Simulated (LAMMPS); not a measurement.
Symmetric tilt boundaries about [1-10] in Al (fcc) at 0 K, each the lowest of many starting structures.

All values are model results, not measurements: classical force field (static), pair style eam/alloy, file AlCu.eam.alloy (LAMMPS).

| rotation (°) | energy | Σ | excess volume | plane |
|---|---|---|---|---|
| 20.1 | 0.294 J/m² | 33 | 0.19 Å | (118) |
| 26.5 | 0.332 J/m² | 19 | 0.24 Å | (116) |
| 31.6 | 0.328 J/m² | 27 | 0.27 Å | (115) |
| 44 | 0.223 J/m² | 57 | 0.22 Å | (227) |
| 50.5 | 0.145 J/m² | 11 | 0.16 Å | (113) |
| 55.9 | 0.153 J/m² | 41 | 0.11 Å | (338) |
| 70.5 | 0.271 J/m² | 3 | 0.08 Å | (112) |
| 80.6 | 0.286 J/m² | 43 | 0.10 Å | (335) |
| 86.6 | 0.286 J/m² | 17 | 0.06 Å | (223) |
| 97.1 | 0.236 J/m² | 57 | -0.02 Å | (445) |
| 102 | 0.117 J/m² | 81 | -0.11 Å | (778) |
| 109 | 0.001 J/m² | 3 | 0.00 Å | (111) |
| 116 | 0.077 J/m² | 113 | 0.29 Å | (998) |
| 121 | 0.217 J/m² | 33 | 0.45 Å | (554) |
| 130 | 0.331 J/m² | 11 | 0.26 Å | (332) |
| 141 | 0.384 J/m² | 9 | 0.30 Å | (221) |
| 145 | 0.403 J/m² | 89 | 0.31 Å | (994) |
| 148 | 0.395 J/m² | 27 | 0.27 Å | (552) |
| 153 | 0.387 J/m² | 19 | 0.30 Å | (331) |

Caution (rows 31.6; 44; 121; 148): the lowest energy was reached by under three starts, so a lower structure may have been missed.
